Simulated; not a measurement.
Total g(r) from a molecular-dynamics run [in the run: Γ point only, which a denser mesh shifts by 0.2 GPa in pressure and 0.03 eV/Å in forces]. Level of theory: PBE (plane waves, PAW).

(r (Å), g(r)): (1.02, 0.00); (1.14, 0.00); (1.26, 0.00); (1.38, 0.00); (1.50, 0.00); (1.62, 0.10); (1.74, 1.12); (1.86, 2.76); (1.98, 2.42); (2.10, 1.13); (2.22, 0.38); (2.34, 0.11); (2.46, 0.03); (2.58, 0.01); (2.70, 0.10); (2.82, 0.44); (2.94, 1.15); (3.06, 2.02); (3.18, 2.39); (3.30, 1.87); (3.42, 1.42); (3.54, 1.36); (3.66, 1.52); (3.78, 1.41); (3.90, 0.98); (4.02, 0.53); (4.14, 0.33); (4.26, 0.36); (4.38, 0.50)

Q: Which system gave this curve?
(A) MoSi2 (C11b type), crystal, 309 K, 7.0 GPa
(B) GaP (zinc blende), crystal, 1313 K (so hot that an open crystal may lose its volatile element)
(C) Ru (hcp), crystal, 302 K, 7.1 GPa
(D) AlN (zinc blende; a metastable form), crystal, 2425 K

A: D, AlN (zinc blende; a metastable form), crystal, 2425 K
